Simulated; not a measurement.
The parent structure is Mg2Ge in the anti-fluorite structure (space group Fm-3m, No. 225; a = 6.364 Å).

It is then changed as follows: an isotropic linear strain of +0.54 %; the atoms relax in the strained cell.

Levels (PAW): PBEsol (420 eV, spin-orbit coupling left out); r2SCAN (500 eV, spin-orbit coupling left out); HSE06 (420 eV, without spin-orbit coupling).

One geometry, relaxed with PBEsol, under each level:

Notes on the quantities. hole mass: degenerate bands, along [100].

```json
[
 {"level": "PBEsol", "band gap": "0.10 eV", "lowest conduction level above the VBM at special points": "X 0.10 eV; K 0.68 eV; U 0.68 eV; Γ 0.94 eV", "electron mass": "0.55 mₑ along k, 0.18 mₑ across (at X)", "hole mass": "–", "pressure": "-0.82 GPa"},
 {"level": "r2SCAN", "band gap": "0.45 eV", "lowest conduction level above the VBM at special points": "X 0.45 eV; K 1.07 eV; U 1.07 eV; Γ 1.58 eV", "electron mass": "0.53 mₑ along k, 0.19 mₑ across (at X)", "hole mass": "0.10, 0.35, 0.35 mₑ (at Γ)", "pressure": "-0.80 GPa"},
 {"level": "HSE06", "band gap": "0.52 eV", "lowest conduction level above the VBM at special points": "X 0.52 eV; K 1.15 eV; U 1.15 eV; Γ 1.66 eV", "electron mass": "–", "hole mass": "–", "pressure": "–"}
]
```

Single points use the geometry relaxed with PBEsol. Their cutoffs differ, which shifts pressures a little. The hybrid gap comes from the SCF mesh plus the semilocal run's edge points and a few special points and is an upper bound. Masses are band curvatures over ±0.01 Å⁻¹ around the edge. Along k means along the line from Γ to the band edge. Stability against distortions was not tested. A zero or small gap of Mg2Ge can be the functional's error rather than a property of the material.
